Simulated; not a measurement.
Results of LDA+SOC (PAW) for rock-salt LaN.

Input file:

Input:
```yaml
crystal:
  lattice:
    - [0.0, 2.6525, 2.6525]
    - [2.6525, 0.0, 2.6525]
    - [2.6525, 2.6525, 0.0]
  atoms:
    - { symbol: La, position: [0.0, 0.0, 0.0] }
    - { symbol: N, position: [0.5, 0.5, 0.5] }
basis:
  ecutwfc: 520
  ecutrho_ratio: 4
  xc_grid: 2
kpoints:
  mp_grid: { grid: [18, 18, 18] }
hamiltonian:
  xc: lda
  dispersion: none
  pseudopotentials: { kind: paw }
scf:
  occupations: { method: fermi_dirac, width: 0.05 }
  convergence: { dr2_threshold: 0.0000000002 }
output:
  forces: true
  stress: true
  eigenvalues: true
magnetization:
  noncollinear: true
  spin_orbit: true
```

### Question
How many irreducible k-points, plane waves at Γ does the program set up, and what pressure does the run end with?

### Answer
195 irreducible k-points, 965 plane waves at Γ; P = -6.39 GPa, so the cell is stretched and would shrink at this level.

Excerpt of the program's output:

```
Crystal: 2 atoms, lattice volume = 37.325 Å³
Basis set: ecut = 520 eV, 965 PW (Γ), exchange–correlation on 60×60×60 points (8 copies of the dense FFT grid, shifted against one another)
Bands: 24, of which v1, the nominal top of the filled ones, is band 16 counted from 1 (15 counted from 0)
Symmetry: 48 space group operations + 48 with time reversal
k-points: 195 of 5832
Initial density: superposition of atomic densities (chi_scale 0.1, normalization cell, long waves kept (reshape's long-wave potential 0.00 eV rms))
Functional: x = slater, c = lda
spin=Noncollinear: Kerker preconditioning applied to the charge; magnetization (m_x, m_y, m_z) channels mix plain (no charge-response kernel on spin).
SCF 1 converged in 9 iterations: F = -6457.865893 eV  dr2 = 3.33e-12
SCF converged after 9 iterations
Free energy (F): -6457.865893 eV
Internal energy: -6457.864433 eV  (E = F + TS)
E sigma→0 (E₀):  -6457.865163 eV
Fermi energy:    11.384699 eV
--- Forces (eV/Å), atoms counted from 1 ---
  atom   1  La     0.00000000    -0.00000000    -0.00000000
  atom   2  N      0.00000000    -0.00000000     0.00000000
--- Stress (GPa, compression-positive) ---
       -6.388451       0.000000       0.000000
        0.000000      -6.388451       0.000000
       -0.000000       0.000000      -6.388451
  P = ⅓ Tr σ = -6.3885 GPa (-63.885 kbar)
```

The PAW data were made under PBE.

Note: cell and atoms aren't relaxed at this level (pressure -6.4 GPa).
